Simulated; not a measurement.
The parent structure is CsPbCl₃ in the cubic perovskite structure (space group Pm-3m, No. 221; a = 5.6188 Å). Axes: x, y, z lie along the cube axes.

Calculations: PBEsol, no spin-orbit coupling.

Before the change:

| Property | Result |
|---|---|
| Shortest interatomic distance | 280.9 pm |
| Pressure | 0.00 GPa |

The change: the cell is compressed by 3.00 % along z with no lateral relaxation, atoms relaxed at fixed cell.

Problem. How does this affect the pressure?

Solution. The pressure (mean of the normal stresses, compression positive) goes from zero to 0.88 GPa.

The compressed cell carries an imposed strain. No phonon test of stability was made. Many cubic perovskites are stable only at high temperature; tilts and polar distortions were not tested. This is not the structure that CsPbCl3 has at room temperature and ambient pressure.
